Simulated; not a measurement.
How the smallest direct gap on the k points sampled of Si (P6₃/mmc, No. 194, 4 atoms in the cell; start mp-165; another form than the element's usual one) moves with the method

No measured value is used here.

```csv
level (code),value (eV),cell (Å³/atom)
LDA,0.99,19.68
PBEsol,0.97,20.03
r²SCAN,1.37,20.16
HSE06,?,20.11
r²SCAN0,2.51,19.96
G0W0@HSE06,1.95,20.06
G0W0@PBEsol,?,20.05
```

Q: Complete the blanks.

A: 
- HSE06, value (eV): 1.68
- G0W0@PBEsol, value (eV): 1.63

At these levels the smallest gap is indirect and lower: LDA 0.27, PBEsol 0.30, r²SCAN 0.61, HSE06 0.96, r²SCAN0 1.67, G0W0@HSE06 1.22, G0W0@PBEsol 0.95 eV. Computed values are for a static lattice.  HSE06, r²SCAN0: the relaxation could not lower the start's symmetry, so the cell can be a saddle point above a distorted one. G0W0@HSE06: GW on a hybrid start was not checked against another program. G0W0@HSE06, G0W0@PBEsol: the correction to the complete basis was taken at k points off the band edges. Values are at the level's own relaxed cell; G0W0@HSE06 at the PBEsol cell; G0W0@PBEsol at the PBEsol cell. Cutoffs and k meshes differ between the levels. The program's density-functional and Hartree–Fock values are scalar-relativistic unless marked +SOC, with PAW data made under PBE.

A start named mp-… is a Materials Project structure, which need not be a measured phase.
